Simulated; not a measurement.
ZnS (F-43m), the program with PBEsol with spin-orbit coupling, rigid bands: Condition of this run: hydrostatic pressure 2 GPa (the target of the relaxation). band gap 2.16 eV, N_c = 1.87e18 cm⁻³ and N_v = 4.65e19 cm⁻³ at 300 K, conductivity masses of 0.184 mₑ (electrons) and 0.818 mₑ (holes). Take k_BT = 0.02585 eV.

Task: What built-in voltage has an abrupt junction with N_A = 1e16 and N_D = 1e17 cm⁻³, all dopants ionised?

Result: V_bi = E_g/e − (k_BT/e) ln(N_c N_v/(N_A N_D)) = 2.16 − 0.02585 × 11.37 = 1.87 V. It follows the computed gap one for one.

Task: What thermal injection velocity √(2k_BT/πm) limits a ballistic channel?

Result: 1.25e7 cm/s for electrons and 5.95e6 cm/s for holes, a ratio of √(m_h/m_e) = 2.11, for dilute carriers.

Task: Find the intrinsic carrier density and the intrinsic Fermi level.

Result: n_i = √(N_c N_v) exp(−E_g/2k_BT) = 9.32e18 × exp(−41.78) = 6.7e0 cm⁻³. The level lies (k_BT/2) ln(N_v/N_c) = 42 meV from mid-gap (positive towards the conduction band). Each 0.1 eV added to the gap lowers n_i by a factor of 6.9.

Rigid, parabolic bands with the computed gap; masses take one relaxation time for all states.
